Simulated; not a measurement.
Input for (SrTiO3)4/(BaTiO3)4 cubic perovskite (001) superlattice on BaTiO3 +3.0% (BaTiO3 held in this type, which need not be the stable form; untilted and non-polar, as the cell's symmetry holds it, where a distortion can lie lower):

Input:
```yaml
crystal:
  lattice:
    - [4.139867708, 0.0, 0.0]
    - [0.0, 4.139867708, 0.0]
    - [0.0, 0.0, 30.802557741]
  atoms:
    - { symbol: Sr, position: [0.0, 0.0, 0.0] }
    - { symbol: O, position: [0.5, 0.5, 0.0] }
    - { symbol: Ti, position: [0.5, 0.5, 0.0611273] }
    - { symbol: O, position: [0.5, 0.0, 0.0611273] }
    - { symbol: O, position: [0.0, 0.5, 0.0611273] }
    - { symbol: Sr, position: [0.0, 0.0, 0.1222546] }
    - { symbol: O, position: [0.5, 0.5, 0.1222546] }
    - { symbol: Ti, position: [0.5, 0.5, 0.183382] }
    - { symbol: O, position: [0.5, 0.0, 0.183382] }
    - { symbol: O, position: [0.0, 0.5, 0.183382] }
    - { symbol: Sr, position: [0.0, 0.0, 0.2445093] }
    - { symbol: O, position: [0.5, 0.5, 0.2445093] }
    - { symbol: Ti, position: [0.5, 0.5, 0.3056366] }
    - { symbol: O, position: [0.5, 0.0, 0.3056366] }
    - { symbol: O, position: [0.0, 0.5, 0.3056366] }
    - { symbol: Sr, position: [0.0, 0.0, 0.3667639] }
    - { symbol: O, position: [0.5, 0.5, 0.3667639] }
    - { symbol: Ti, position: [0.5, 0.5, 0.4278912] }
    - { symbol: O, position: [0.5, 0.0, 0.4278912] }
    - { symbol: O, position: [0.0, 0.5, 0.4278912] }
    - { symbol: Ba, position: [0.0, 0.0, 0.4917639] }
    - { symbol: O, position: [0.5, 0.5, 0.4917639] }
    - { symbol: Ti, position: [0.5, 0.5, 0.5556366] }
    - { symbol: O, position: [0.5, 0.0, 0.5556366] }
    - { symbol: O, position: [0.0, 0.5, 0.5556366] }
    - { symbol: Ba, position: [0.0, 0.0, 0.6195093] }
    - { symbol: O, position: [0.5, 0.5, 0.6195093] }
    - { symbol: Ti, position: [0.5, 0.5, 0.683382] }
    - { symbol: O, position: [0.5, 0.0, 0.683382] }
    - { symbol: O, position: [0.0, 0.5, 0.683382] }
    - { symbol: Ba, position: [0.0, 0.0, 0.7472546] }
    - { symbol: O, position: [0.5, 0.5, 0.7472546] }
    - { symbol: Ti, position: [0.5, 0.5, 0.8111273] }
    - { symbol: O, position: [0.5, 0.0, 0.8111273] }
    - { symbol: O, position: [0.0, 0.5, 0.8111273] }
    - { symbol: Ba, position: [0.0, 0.0, 0.875] }
    - { symbol: O, position: [0.5, 0.5, 0.875] }
    - { symbol: Ti, position: [0.5, 0.5, 0.9388727] }
    - { symbol: O, position: [0.5, 0.0, 0.9388727] }
    - { symbol: O, position: [0.0, 0.5, 0.9388727] }
basis:
  ecutwfc: 420
  ecutrho_ratio: 4
  xc_grid: 2
kpoints:
  mp_grid: { grid: [6, 6, 1] }
hamiltonian:
  xc: pbe
  dispersion: none
  pseudopotentials: { kind: paw }
scf:
  n_extra_bands: 22
  occupations: { method: fermi_dirac, width: 0.01 }
output:
  forces: true
  stress: true
  eigenstates:
    kpoints:
      - [0, 0, 0]
      - [0, 0, 0.5]
      - [0.5, 0.5, 0]
      - [0.5, 0, 0]
      - [0, 0.5, 0]
    e_range: [-4.0, 6.0]
    localisation: true
relax:
  f_tol: 0.02
  max_steps: 60
  cell: { fix: [a, b, angles], stress_tol: 0.08 }
```

Calculation: PBE (plane waves to 420 eV, PAW). Spin–orbit coupling is left out; the runs are not spin-polarised. Its k-point mesh 6×6×1, Fermi–Dirac width 0.01 eV.

### Question
What does the end of the output print (band table and long remarks left out, numbers rounded to eight decimals)?

### Answer
```
SCF converged after 6 iterations
Free energy (F): -71654.617785 eV
Harris-Foulkes:  -71654.617785 eV  (|F-HF|=5.82e-11)
Internal energy: -71654.617785 eV  (E = F + TS)
E sigma→0 (E₀):  -71654.617785 eV
Fermi energy:    9.978139 eV
--- Per-component energies (eV) ---
  E_band       = -1706.416534
  E_kinetic    = 8012.170520
  E_local      = -18869.747898  (includes V_loc(G=0)·N_el)
  E_nonlocal   = 2202.495582
  E_hartree    = 6941.330330
  E_xc         = -3935.640038
  E_vxc        = -4451.414741  (∫ρ·V_xc dr)
  E_paw        = -43824.892384  (= ΣΔE_a)
  E_vpaw       = -2482.640253  (= ΣTr[D̂ρ^β])
  E_aug_tail   = 0.059382  (compensation charges beyond the density's cutoff)
  E_ewald      = -22180.393279
  E_smearing   = 0.000000  (= −TS)
  E_closure    = 0.000000  (closes the sum)
  Σ components = -71654.617785   (vs F -71654.617785, Δ=0.00e0)
--- Forces (eV/Å), atoms counted from 1 ---
  atom   1  Sr    0.00000000    0.00000000    -0.00346557
  atom   2  O      0.00000000     0.00000000     0.00302755
  atom   3  Ti    0.00000000    0.00000000    -0.00277372
  atom   4  O      0.00000000    0.00000000     0.00120644
  atom   5  O     0.00000000     0.00000000     0.00120644
  atom   6  Sr    0.00000000    0.00000000    -0.00102974
  atom   7  O      0.00000000     0.00000000     0.00113012
  atom   8  Ti    0.00000000    0.00000000     0.00000000
  atom   9  O     0.00000000    0.00000000     0.00000000
  atom  10  O     0.00000000    0.00000000     0.00000000
  atom  11  Sr     0.00000000     0.00000000     0.00102974
  atom  12  O     0.00000000    0.00000000    -0.00113012
  atom  13  Ti     0.00000000     0.00000000     0.00277372
  atom  14  O     0.00000000     0.00000000    -0.00120644
  atom  15  O      0.00000000    0.00000000    -0.00120644
  atom  16  Sr     0.00000000     0.00000000     0.00346557
  atom  17  O     0.00000000    0.00000000    -0.00302755
  atom  18  Ti    0.00000000    0.00000000    -0.00061243
  atom  19  O     0.00000000     0.00000000    -0.00011163
  atom  20  O      0.00000000    0.00000000    -0.00011163
  atom  21  Ba    0.00000000    0.00000000    -0.00001277
  atom  22  O      0.00000000     0.00000000     0.00085582
  atom  23  Ti    0.00000000    0.00000000    -0.00002143
  atom  24  O     0.00000000     0.00000000    -0.00018039
  atom  25  O      0.00000000    0.00000000    -0.00018039
  atom  26  Ba    0.00000000    0.00000000    -0.00006983
  atom  27  O      0.00000000     0.00000000     0.00018589
  atom  28  Ti     0.00000000    0.00000000     0.00000000
  atom  29  O     0.00000000     0.00000000     0.00000000
  atom  30  O      0.00000000    0.00000000     0.00000000
  atom  31  Ba     0.00000000     0.00000000     0.00006983
  atom  32  O     0.00000000    0.00000000    -0.00018589
  atom  33  Ti     0.00000000     0.00000000     0.00002143
  atom  34  O      0.00000000    0.00000000     0.00018039
  atom  35  O     0.00000000     0.00000000     0.00018039
  atom  36  Ba     0.00000000     0.00000000     0.00001277
  atom  37  O     0.00000000    0.00000000    -0.00085582
  atom  38  Ti     0.00000000     0.00000000     0.00061243
  atom  39  O      0.00000000    0.00000000     0.00011163
  atom  40  O     0.00000000     0.00000000     0.00011163
  max |Σ_I F_I| component: 5.75e-18 eV/Å
--- Stress (GPa, compression-positive) ---
      -10.924939       0.000000      0.000000
        0.000000     -10.924939      0.000000
       0.000000      0.000000       0.006160
  P = ⅓ Tr σ = -7.2812 GPa (-72.812 kbar)
--- Relaxed structure (5 steps of the walk, 5 accepted, 2 SCFs on fresh bases) ---
  F+E_penalty+E_count = -71654.61778471 eV   max|allowed force component| = 3.466e-3 eV/Å   (the final SCF, on the basis selected at the relaxed cell)
  cell:  # Å, volume = 532.5238 Å³
    - [4.13986771, 0.0, 0.0]
    - [0.0, 4.13986771, 0.0]
    - [0.0, 0.0, 31.07177628]
  atoms:
    - { symbol: Sr, position: [0.0, 0.0, -0.00144725] }
    - { symbol: O, position: [0.5, 0.5, -0.00154154] }
    - { symbol: Ti, position: [0.5, 0.5, 0.06015215] }
    - { symbol: O, position: [0.5, 0.0, 0.06017409] }
    - { symbol: O, position: [0.0, 0.5, 0.06017409] }
    - { symbol: Sr, position: [0.0, 0.0, 0.12174008] }
    - { symbol: O, position: [0.5, 0.5, 0.12174883] }
    - { symbol: Ti, position: [0.5, 0.5, 0.18338196] }
    - { symbol: O, position: [0.5, 0.0, 0.18338196] }
    - { symbol: O, position: [0.0, 0.5, 0.18338196] }
    - { symbol: Sr, position: [0.0, 0.0, 0.24502383] }
    - { symbol: O, position: [0.5, 0.5, 0.24501508] }
    - { symbol: Ti, position: [0.5, 0.5, 0.30661177] }
    - { symbol: O, position: [0.5, 0.0, 0.30658982] }
    - { symbol: O, position: [0.0, 0.5, 0.30658982] }
    - { symbol: Sr, position: [0.0, 0.0, 0.36821117] }
    - { symbol: O, position: [0.5, 0.5, 0.36830546] }
    - { symbol: Ti, position: [0.5, 0.5, 0.42968869] }
    - { symbol: O, position: [0.5, 0.0, 0.42872750] }
    - { symbol: O, position: [0.0, 0.5, 0.42872750] }
    - { symbol: Ba, position: [0.0, 0.0, 0.49307901] }
    - { symbol: O, position: [0.5, 0.5, 0.49329315] }
    - { symbol: Ti, position: [0.5, 0.5, 0.55656557] }
    - { symbol: O, position: [0.5, 0.0, 0.55652232] }
    - { symbol: O, position: [0.0, 0.5, 0.55652232] }
    - { symbol: Ba, position: [0.0, 0.0, 0.61998979] }
    - { symbol: O, position: [0.5, 0.5, 0.61999568] }
    - { symbol: Ti, position: [0.5, 0.5, 0.68338196] }
    - { symbol: O, position: [0.5, 0.0, 0.68338196] }
    - { symbol: O, position: [0.0, 0.5, 0.68338196] }
    - { symbol: Ba, position: [0.0, 0.0, 0.74677413] }
    - { symbol: O, position: [0.5, 0.5, 0.74676824] }
    - { symbol: Ti, position: [0.5, 0.5, 0.81019834] }
    - { symbol: O, position: [0.5, 0.0, 0.81024159] }
    - { symbol: O, position: [0.0, 0.5, 0.81024159] }
    - { symbol: Ba, position: [0.0, 0.0, 0.87368491] }
    - { symbol: O, position: [0.5, 0.5, 0.87347077] }
    - { symbol: Ti, position: [0.5, 0.5, 0.93707522] }
    - { symbol: O, position: [0.5, 0.0, 0.93803641] }
    - { symbol: O, position: [0.0, 0.5, 0.93803641] }
```

Cost: around 10 core-minutes (rough).
